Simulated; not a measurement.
PBE against r2SCAN: Ni, uniaxial strain ε_zz = −2.10 %

Consider Ni in the fcc (Cu type) structure (space group Fm-3m, No. 225; a = 3.521 Å; ferromagnetic; relaxed with 0.1 eV smearing). Axes: x, y, z lie along the cube axes.

(Cell as relaxed with PBE.)

Levels (PAW): PBE (420 eV, no spin-orbit coupling); r2SCAN (500 eV, no SOC).

Each level relaxes its own structure.

| base | PBE | r2SCAN |
|---|---|---|
| volume per atom | 10.91 Å³ | 10.53 Å³ |
| lattice parameter a | 3.521 Å | 3.479 Å |
| band gap | zero | zero |
| largest site moment | 0.67 μB | 0.79 μB |

Modification: the cell is compressed by 2.10 % along z with no lateral relaxation, atoms relaxed at fixed cell.

```json
[
 {"quantity": "shortest interatomic distance", "PBE": "2.463 Å", "r2SCAN": "2.434 Å"},
 {"quantity": "energy relative to the base (free energy F)", "PBE": "+4.3 meV/atom", "r2SCAN": "+4.6 meV/atom"},
 {"quantity": "pressure (mean of the normal stresses, compression positive)", "PBE": "4.4 GPa", "r2SCAN": "4.9 GPa"},
 {"quantity": "largest site moment", "PBE": "0.66 μB", "r2SCAN": "0.78 μB"}
]
```

PBE's shortest interatomic distance lies 0.029 Å above r2SCAN's (1.2 %); PBE's energy relative to the base lies 0.4 meV/atom below r2SCAN's; PBE's pressure lies 0.5 GPa below r2SCAN's; PBE's largest site moment lies 0.126 μB below r2SCAN's. Neither level is exact; r2SCAN is the comparison here, not a measurement.

Both levels were run ferromagnetic, which is also the order of real nickel at room temperature and below. No phonon test of stability was made.
